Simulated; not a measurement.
## Worked sum: formation energy of MoPt (P4/mmm) from the elements

Subject: the formation energy of MoPt (P4/mmm) from the elements. Reaction: Pt (fcc) + Mo (bcc) → MoPt (P4/mmm). Negative: the products are lower in energy. The value is per atom of the solid.

MoPt (P4/mmm), 2 atoms in the cell; this is a structure built by hand that this text hasn't matched to a measured one; spin state with PBE: run without spin. Conventional cell: a = 2.731 Å, b = 2.731 Å, c = 4.134 Å, α = 90.00°, β = 90.00°, γ = 90.00°.

Method: PAW, neutral cells at 0 K with nuclei at rest, on structures from PBE. The program runs with its default PAW set. A dispersion term (D3(BJ), or D4 for r2SCAN) was computed beside these levels and is taken off wherever the name lacks it. Spin-orbit coupling is left out.

Total energies of the cells in eV, at zero smearing width. They compare only within one column; the weights balance every element.

```csv
cell,atoms,weight,PBE
MoPt (P4/mmm),2,+1,-17479.57016
Pt (fcc),1,−1,-12523.01641
Mo (bcc),1,−1,-4956.02195
```

PBE: (-17479.57016) − (-12523.01641) − (-4956.02195) = -0.532 eV; dividing by 2 atoms gives -0.27 eV/atom.

What follows from the PBE value: A formula unit of MoPt has 2 atoms, so it forms with -0.2659 × 2 = -0.532 eV, or -51.3 kJ/mol at 96.485 kJ/mol per eV.
